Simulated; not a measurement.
**ZnO: O → S**

Consider ZnO in the wurtzite structure (space group P6_3mc, No. 186; a = 3.230 Å, c = 5.215 Å).

One thing is altered: every O is replaced by S, then cell and atoms are relaxed.

Computed with PBEsol (PAW, no spin-orbit coupling). Γ-centred 10×10×6 mesh, Fermi–Dirac width 0.05 eV, for the changed cell.

The density falls by 1.53 g/cm³ (5.74 g/cm³ → 4.21 g/cm³) and the lattice parameter a rises by 55.2 pm to 378.2 pm. The c/a ratio grows by 0.0268 to 1.641 and the space group stays P6_3mc (No. 186). The shortest interatomic distance goes up by 35.0 pm, from 196.9 pm to 231.9 pm and the band gap goes up by 1.45 eV, from 0.70 eV to 2.15 eV. The gap character remains direct at Γ and the electron mass changes from 0.13 mₑ (at Γ) to 0.16 mₑ along c, 0.18 mₑ across (at Γ). The valence-band top at Γ (three highest levels, from the VBM) changes from 0.00, 0.00, -0.10 eV to 0.00, 0.00, -0.09 eV.

Final structure:

```yaml
crystal:
  lattice:
    - [3.78205, 0.00000, 0.00000]
    - [-1.89103, 3.27535, 0.00000]
    - [0.00000, 0.00000, 6.20787]
  atoms:
    - { symbol: Zn, position: [0.66667, 0.33333, 0.99967] }
    - { symbol: Zn, position: [0.33333, 0.66667, 0.49967] }
    - { symbol: S, position: [0.66667, 0.33333, 0.62553] }
    - { symbol: S, position: [0.33333, 0.66667, 0.12553] }
```

Effective masses come from finite differences of ±0.01 Å⁻¹. Stability against distortions was not tested.
